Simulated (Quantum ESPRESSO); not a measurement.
Output of a Quantum ESPRESSO run (abridged):

```
     Message from routine setup:
     using ibrav=0 with symmetry is DISCOURAGED, use correct ibrav instead
     G-vector sticks info
     --------------------
     sticks:   dense  smooth     PW     G-vecs:    dense   smooth      PW
     Sum        1429    1429    421                36085    36085    5673

     bravais-lattice index     =            0
     lattice parameter (alat)  =       8.0967  a.u.
     unit-cell volume          =     375.3242 (a.u.)^3
     number of atoms/cell      =            3
     number of atomic types    =            2
     number of electrons       =        25.00
     number of Kohn-Sham states=           17
     kinetic-energy cutoff     =      80.0000  Ry
     charge density cutoff     =     320.0000  Ry
     scf convergence threshold =      1.0E-10
     mixing beta               =       0.7000
     number of iterations used =            8  plain     mixing
     Exchange-correlation= PBE
                           (   1   4   3   4   0   0   0)

     crystal axes: (cart. coord. in units of alat)
               a(1) = (   0.000000   0.707107   0.707107 )
               a(2) = (   0.707107   0.000000   0.707107 )
               a(3) = (   0.707107   0.707107   0.000000 )

     reciprocal axes: (cart. coord. in units 2 pi/alat)
               b(1) = ( -0.707107  0.707107  0.707107 )
               b(2) = (  0.707107 -0.707107  0.707107 )
               b(3) = (  0.707107  0.707107 -0.707107 )

     ./Al.upf
     Pseudo is Norm-conserving + core correction, Zval =  3.0
     Using radial grid of 1876 points,  6 beta functions with:

     ./Au.upf
     Pseudo is Norm-conserving + core correction, Zval = 19.0
     Using radial grid of 1356 points,  7 beta functions with:

     atomic species   valence    mass     pseudopotential
     Al                3.00    26.98150     Al( 1.00)
     Au               19.00   196.96660     Au( 1.00)

     48 Sym. Ops., with inversion, found

   Cartesian axes

     site n.     atom                  positions (alat units)
         1        Al     tau(   1) = (   0.3535534   0.3535534   0.3535534  )
         2        Al     tau(   2) = (   1.0606602   1.0606602   1.0606602  )
         3        Au     tau(   3) = (   0.0000000   0.0000000   0.0000000  )

     number of k points=    16  Fermi-Dirac smearing, width (Ry)=  0.0073
                       cart. coord. in units 2pi/alat
        k(    1) = (   0.0000000   0.0000000   0.0000000), wk =   0.0092593
        k(    2) = (   0.1178511   0.1178511  -0.1178511), wk =   0.0740741
        k(    3) = (   0.2357023   0.2357023  -0.2357023), wk =   0.0740741
   [... 13 lines left out ...]

     Dense  grid:    36085 G-vectors     FFT dimensions: (  48,  48,  48)

     Initial potential from superposition of free atoms

     starting charge      24.9950, renormalised to      25.0000

     Self-consistent Calculation

     iteration #  1     ecut=    80.00 Ry     beta= 0.70
     Davidson diagonalization with overlap
     ethr =  1.00E-02,  avg # of iterations =  4.3

     total energy              =    -305.57710471 Ry
     estimated scf accuracy    <       0.35997735 Ry

     iteration #  2     ecut=    80.00 Ry     beta= 0.70
     Davidson diagonalization with overlap
     ethr =  1.44E-03,  avg # of iterations =  2.4

     total energy              =    -305.66983535 Ry
     estimated scf accuracy    <       0.54942139 Ry

     iteration #  3     ecut=    80.00 Ry     beta= 0.70
     Davidson diagonalization with overlap
     ethr =  1.44E-03,  avg # of iterations =  2.0

     total energy              =    -305.76617241 Ry
     estimated scf accuracy    <       0.00255586 Ry

   [... 6 blocks of this kind left out ...]

     iteration # 10     ecut=    80.00 Ry     beta= 0.70
     Davidson diagonalization with overlap
     ethr =  1.89E-11,  avg # of iterations =  2.0

     total energy              =    -305.76712003 Ry
     estimated scf accuracy    <          5.4E-10 Ry

     iteration # 11     ecut=    80.00 Ry     beta= 0.70
     Davidson diagonalization with overlap
     ethr =  2.14E-12,  avg # of iterations =  2.0

     End of self-consistent calculation

          k = 0.0000 0.0000 0.0000 (  4573 PWs)   bands (ev):

   -96.3661 -47.6684 -47.6684 -47.6684   0.4960   4.4127   4.4127   4.4127
     5.3440   5.3440  12.8781  13.7873  13.7873  13.7873  14.6226  14.6226
    14.6226

          k = 0.1179 0.1179-0.1179 (  4534 PWs)   bands (ev):

   -96.3661 -47.6686 -47.6684 -47.6684   0.8482   4.3035   4.4943   4.4943
     5.3319   5.3319  10.5058  12.7643  12.7643  13.2483  15.3973  15.3973
    15.7859

   [... 14 blocks of this kind left out ...]

     the Fermi energy is    10.7883 ev

!    total energy              =    -305.76712003 Ry
     estimated scf accuracy    <          2.9E-12 Ry
     smearing contrib. (-TS)   =      -0.00217818 Ry
     internal energy E=F+TS    =    -305.76494185 Ry

     The total energy is F=E-TS. E is the sum of the following terms:
     one-electron contribution =    -173.43350586 Ry
     hartree contribution      =      93.48875820 Ry
     xc contribution           =     -56.38397269 Ry
     ewald contribution        =    -169.43622150 Ry

     convergence has been achieved in  11 iterations

     Forces acting on atoms (cartesian axes, Ry/au):

     atom    1 type  1   force =    -0.00000000   -0.00000000   -0.00000000
   [... zero for the other atoms too ...]

     Total force =     0.000000     Total SCF correction =     0.000000

          total   stress  (Ry/bohr**3)                   (kbar)     P=        0.35
   0.00000241   0.00000000  -0.00000000            0.35        0.00       -0.00
   0.00000000   0.00000241  -0.00000000            0.00        0.35       -0.00
  -0.00000000  -0.00000000   0.00000241           -0.00       -0.00        0.35

   JOB DONE.
```

### Question
What input produced this log?

### Answer
Other spellings and defaults could give the same log, and not every line can be read from it. The input that was run (DFT, PBE, plane waves, PseudoDojo standard norm-conserving (PBE) pseudopotentials):

```fortran
&CONTROL
   calculation = 'scf'
   outdir = './tmp/'
   pseudo_dir = './'
   tprnfor = .true.
   tstress = .true.
/
&SYSTEM
   ibrav = 0
   nat = 3
   ntyp = 2
   ecutwfc = 80
   occupations = 'smearing'
   smearing = 'fermi-dirac'
   degauss = 0.0073499
/
&ELECTRONS
   conv_thr = 1e-10
   mixing_beta = 0.7
/
ATOMIC_SPECIES
Al    26.9815  Al.upf
Au   196.9666  Au.upf
CELL_PARAMETERS {angstrom}
   0.0000000000     3.0296560000     3.0296560000
   3.0296560000     0.0000000000     3.0296560000
   3.0296560000     3.0296560000     0.0000000000
ATOMIC_POSITIONS {crystal}
Al    0.2500000000    0.2500000000    0.2500000000
Al    0.7500000000    0.7500000000    0.7500000000
Au    0.0000000000    0.0000000000    0.0000000000
K_POINTS {automatic}
6 6 6  0 0 0
```

The starting cell comes from a database of computed structures (which also holds hypothetical and non-ambient phases and stackings), without a prior relaxation at this level. Its lattice was rescaled by a random factor within 2.5 % of one.
